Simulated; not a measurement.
Structure of amorphous Ge-Sb-Te (Ge₇Sb₁₄Te₂₈) (periodic cell):

```
GeSb2Te4
1.0
   11.36056    -0.54973    -0.14935
   -0.54973    10.99706    -0.03412
   -0.14935    -0.03412    12.83743
Ge Sb Te
7 14 28
Direct
  0.68943   0.73998   0.02576
  0.72629   0.56137   0.61015
  0.00245   0.71535   0.77620
  0.28928   0.14433   0.75369
  0.24144   0.23927   0.55008
  0.87178   0.25823   0.32878
  0.01555   0.82227   0.21693
  0.55541   0.35779   0.34523
  0.28498   0.51325   0.36497
  0.31724   0.98830   0.11593
  0.43077   0.61455   0.04914
  0.14173   0.26625   0.99158
  0.59819   0.83333   0.48173
  0.93905   0.32364   0.74378
  0.42528   0.00685   0.52524
  0.77783   0.52954   0.13944
  0.17766   0.60278   0.62291
  0.07252   0.00363   0.57916
  0.76333   0.06817   0.06500
  0.02833   0.67598   0.03887
  0.57627   0.12870   0.76060
  0.46422   0.49174   0.86195
  0.30660   0.21781   0.34014
  0.85425   0.12505   0.53925
  0.61688   0.30702   0.59729
  0.64980   0.13386   0.27931
  0.38481   0.45697   0.58895
  0.24584   0.80147   0.96726
  0.73274   0.95534   0.67748
  0.81684   0.54355   0.80661
  0.11227   0.69403   0.39880
  0.07836   0.05690   0.14006
  0.80854   0.49618   0.36145
  0.16150   0.45222   0.82536
  0.04803   0.38137   0.53555
  0.21412   0.48591   0.12896
  0.05621   0.08290   0.79623
  0.55442   0.92857   0.97675
  0.77546   0.82261   0.22479
  0.54380   0.69440   0.66780
  0.48920   0.66687   0.31699
  0.24045   0.94272   0.37166
  0.88467   0.85276   0.93304
  0.30186   0.89610   0.69718
  0.37331   0.18333   0.96622
  0.92358   0.32647   0.12462
  0.54779   0.39105   0.11902
  0.90898   0.76795   0.58677
  0.73953   0.25285   0.90928
```

Computed with PBE, scalar-relativistic without spin-orbit coupling, PAW (unnamed code default set, large-core Te) (plane waves to 420 eV). The geometry was relaxed on the one k-point (1/4, 1/4, 1/4). Pressure and energy of the neutral cell: a 2×2×2 Γ-centred mesh without further relaxation; Fermi-Dirac width 0.05 eV; no spin polarisation.

Preparation: random packing, a CHGNet melt and quench, and a DFT relaxation. The hot cell started wider than the set density and was brought back towards it in steps. It is the lowest in DFT energy of 4 quenches. It is a model cell: composition and starting density were chosen by hand, and all elements were melted together. No dispersion term was used. A short ab initio anneal came between quench and relaxation. Its density started from a set value of 6.01 and ended at 6.01 g/cm³. The simulated quench (nominally 40 K/ps over its main leg) is rapid and tends to freeze in more defects than a deposited or slowly cooled glass has. One small periodic cell is one sample of the glass; other quenches scatter about these values. The volume was held where the preparation left it and the shape relaxed.

### Question
Give the pressure and the spacing of the highest filled and lowest empty levels.

### Answer

The pressure on a 2×2×2 Γ-centred mesh is 1.47 GPa. The largest force and stress component on that mesh (the relaxation ran on one k-point at (1/4, 1/4, 1/4)) is 0.37 eV/Å and 1.5 GPa and the gap on a 2×2×2 Γ-centred mesh (PBE) comes out as 0.09 eV, within the smearing (under twice its width). At the relaxation's k-point alone it is 0.59 eV, so it depends strongly on the sampling.

### Question
At PBE and the zone centre, how localised are the states just below and above the Fermi level (participation number: the atoms over which a state spreads)?

### Answer
The highest filled state is spread over 17.8 atoms' worth, largest on Te22, with weights by element (charge in smoothed Voronoi cells) Te 0.72, Sb 0.15, Ge 0.14. The lowest empty state is spread over 30.4 atoms' worth, largest on Sb12, with weights by element (charge in smoothed Voronoi cells) Te 0.47, Sb 0.44, Ge 0.09.

The smearing partly fills the levels next to the Fermi energy. So small a spacing in one fast-quenched cell at PBE doesn't show the material to be a metal.

Bonds are counted up to Ge-Ge 2.85 Å, Ge-Sb 3.11 Å, Ge-Te 3.18 Å, Sb-Sb 3.34 Å, Sb-Te 3.42 Å, Te-Te 3.31 Å.

A PBE run on the one k-point (1/4, 1/4, 1/4), started with 1 μB on atoms that lack a bond or may hold spare charge lost its moments; other starts weren't tried.
